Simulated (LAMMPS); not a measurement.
Molecular dynamics of Cu (fcc), solid and liquid side by side in a cell of 3024 atoms at 5 GPa.

Method: classical MD, pair style eam/alloy, file Cu_mishin1.eam.alloy, run in LAMMPS.

Starting crystal:

```cif
data_Cu4
_chemical_formula_sum 'Cu4'
_space_group_name_H-M_alt 'Fm-3m'
_space_group_IT_number 225
_space_group_name_Hall '-F 4 2 3'
_cell_length_a 3.61000
_cell_length_b 3.61000
_cell_length_c 3.61000
_cell_angle_alpha 90.000
_cell_angle_beta 90.000
_cell_angle_gamma 90.000
loop_
_atom_site_label
_atom_site_type_symbol
_atom_site_symmetry_multiplicity
_atom_site_Wyckoff_symbol
_atom_site_fract_x
_atom_site_fract_y
_atom_site_fract_z
_atom_site_occupancy
Cu1 Cu 4 a 0.00000 0.00000 0.00000 1
```

**Question.** Predict the volume of the liquid at the potential's melting point at this pressure, the volume change on melting, the entropy of fusion, the limit of superheating of the perfect crystal.

**Answer.** volume of the liquid there: 12.86 Å³/atom; volume change on melting: 4.4 %; entropy of fusion: 1.0 kB/atom; limit of superheating of the perfect crystal: 2000 K.
